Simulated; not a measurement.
```xyz
24
Lattice="0.0218 4.9699 5.0593 0.0350 -4.9511 5.0406 5.2025 -4.9674 0.0201" Properties=species:S:1:pos:R:3 pbc="T T T"
Ta     0.1920    -3.5403     6.2841
Ta     0.2079     1.4241     6.3395
Ta     5.0738    -6.3223     3.7400
Hf     5.0815    -1.3570     3.7705
Hf     2.4771     1.3659     3.7502
Ta     2.4852    -3.5951     3.7500
Ta     2.8039    -1.3493     6.3508
Ta     2.7714    -6.4003     6.2822
O      1.9472    -4.6902     6.8773
O      1.9290     0.3143     7.0134
O      3.2472    -5.2892     4.3350
O      3.2947    -0.3728     4.5768
O      0.6472     0.2748     4.4762
O      0.7089    -4.5294     4.4222
O      4.5310    -5.2417     1.9369
O      4.5203    -5.2160     6.9410
N      3.8931    -2.5865     7.4842
N      3.7878    -2.7246     2.4878
N      1.3955     2.6538     5.0799
O      1.5255    -2.2837     5.0006
N      4.1399    -7.5205     5.0294
O      3.9708    -2.7664     5.0461
N      1.2569    -2.2789     7.4257
N      1.2284    -2.3130     2.5469
```

The mixing enthalpy is taken against the end members in the polar orthorhombic (Pca2_1) type (which need not be the stable form of every end member), relaxed in the same cell and mesh.

Levels used, each named beside its values: PBE (plane waves to 420 eV, PAW); PBE with spin-orbit coupling (plane waves to 420 eV, PAW); HSE06 (plane waves to 420 eV, PAW). Geometries and values that name no level are of the first. Values not marked SOC have no spin–orbit coupling; the runs are not spin-polarised; PBE gaps are too small against experiment. Its k-point mesh 4×4×4, Fermi–Dirac width 0.01 eV. HSE06 ran on meshes of its own (3×3×3); its edges and gaps are taken over the mesh and over extra points off it, mostly where PBE has its edges.

Q: Give the composition and order of this alloy cell, and its volume, bond lengths, mixing enthalpy and gap.

A: A 24-atom cell of (Hf,Ta)O(O,N) started in the polar orthorhombic (Pca2_1) structure, site fractions Hf 0.250, Ta 0.750, O 0.250, N 0.750, short-range order -0.17 among the nearest mixed sites of the first mixed sublattice (0 is random, a negative value favours unlike neighbours), space group P1 at the end.
The volume per atom is 10.85 Å³ and the O–Ta bonds (within 1.22 times the sum of covalent radii) is 2.125 Å on average, from 1.948 to 2.292 (25). The N–Ta bonds (within 1.22 times the sum of covalent radii) comes out as 2.083 Å on average, from 1.993 to 2.173 (17) and the Hf–N bonds (within 1.22 times the sum of covalent radii) is 2.220 Å on average, from 2.133 to 2.340 (7). The Hf–O bonds (within 1.22 times the sum of covalent radii) is 2.192 Å on average, from 2.078 to 2.281 (7). The mixing enthalpy per site of the first mixed sublattice is 134 meV and the departure of the mean lattice parameter from Vegard's line is under 0.15 %, inside the noise of the relaxations. The PBE gap over the mesh and listed points off it comes out as 2.37 eV and the HSE06 gap (3×3×3 mesh) is 3.54 eV. The PBE+SOC gap over the mesh and listed points off it is 2.38 eV.
